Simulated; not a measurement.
Quick settings and what they miss: SrBrF (P4/nmm, 6 atoms in the cell)

Self-consistent single point.

```xyz
6
Lattice="4.2045 0.0000 0.0000 0.0000 4.2045 0.0000 0.0000 0.0000 7.3476" Properties=species:S:1:pos:R:3 pbc="T T T"
Sr     0.0000     2.1023     5.9891
Sr     2.1023     0.0000     1.3586
Br     2.1023     0.0000     4.7682
Br     0.0000     2.1023     2.5794
F      2.1023     2.1023     0.0000
F      0.0000     0.0000     0.0000
```

Level of theory: PBEsol, default PAW files made with PBE (plane waves).

Base settings: basis.ecutwfc = 30.9 Ry; kpoints.mp_grid.grid = 4 4 3; hamiltonian.xc = pbesol; hamiltonian.pseudopotentials = {kind: paw} (the program's default PAW files); scf.occupations.method = fermi_dirac; scf.occupations.width = 0.0037 Ry.

Tight run (finer mesh or higher cutoff; not a proven limit): basis.ecutwfc: 30.9 Ry → 43.4 Ry; kpoints.mp_grid.grid: 4 4 3 → 6 6 5; scf.convergence.dr2_threshold: default (1e-07 eV) → 1e-09 eV. It gave top of the valence band (on the code's own zero) 4.94 eV; gap on the k-point mesh 5.04 eV; pressure -0.92 GPa; largest force (vector length) 0.056 eV/Å.

Quick runs, as changes from the base:
- A: the base itself
- B: basis.ecutwfc: 30.9 Ry → 15.4 Ry; kpoints.mp_grid.grid: 4 4 3 → 2 2 2; scf.occupations.width: 0.0037 Ry → 0.01 Ry
- C: basis.ecutwfc: 30.9 Ry → 24.6 Ry; kpoints.mp_grid.grid: 4 4 3 → 2 2 2; scf.convergence.dr2_threshold: default (1e-07 eV) → 0.0001 eV
- D: basis.ecutwfc: 30.9 Ry → 21.7 Ry; kpoints.mp_grid.grid: 4 4 3 → 4 4 4; kpoints.mp_grid.shift: default → 0.5 0.5 0.5
- E: basis.ecutwfc: 30.9 Ry → 15.4 Ry; kpoints.mp_grid.grid: 4 4 3 → 4 4 4; scf.convergence.dr2_threshold: default (1e-07 eV) → 0.0001 eV
- F: kpoints.mp_grid.grid: 4 4 3 → 3 3 3; hamiltonian.xc: pbesol → b3lyp [B3LYP]
- G: kpoints.mp_grid.grid: 4 4 3 → 2 2 2; hamiltonian.xc: pbesol → hse06 [HSE06]

Dashes: energy of F, G, another energy zero; count of F, G, another kind of functional, whose work the count does not hold.

Gaps are read on each run's own mesh, which may miss the band edges.

† marks runs with another functional, U, potentials or spin treatment: their distance from the tight run is not a convergence error alone.

The count of work is k-points × plane waves × bands × iterations; it is no time. 

Pressures in the table are the program's without its Pulay estimate, at a fixed set of plane waves; the tight run's value above holds the estimate.

The starting cell comes from a database of computed structures (which also holds hypothetical and non-ambient phases and stackings), without a prior relaxation at this level. Its lattice was rescaled by a random factor within 2.5 % of one.

| run | energy less tight (meV/atom) | pressure less tight (GPa) | largest miss in a force vector (eV/Å) | gap on the mesh less tight (eV) | count of work / tight |
|---|---|---|---|---|---|
| A | 2.4 | -0.20 | 0.001 | 0.000 | 0.18 |
| B | 3160.6 | -84.39 | 0.127 | 0.019 | 0.036 |
| C | 93.5 | -3.75 | 0.009 | -0.023 | 0.063 |
| D | 262.7 | -12.25 | 0.040 | 0.770 | 0.062 |
| E | 3104.2 | -84.09 | 0.116 | 0.042 | 0.089 |
| F† | – | 3.70 | 0.105 | 1.871 | – |
| G† | – | 2.19 | 0.084 | 1.456 | – |

Among the runs at the tight run's level, the energy misses run from 2.4 to 3160.6 meV/atom.

Left out of this page: 1 run of the series outside the window shown, repeating another row's setting, or not comparable.

Keys are those of the program.
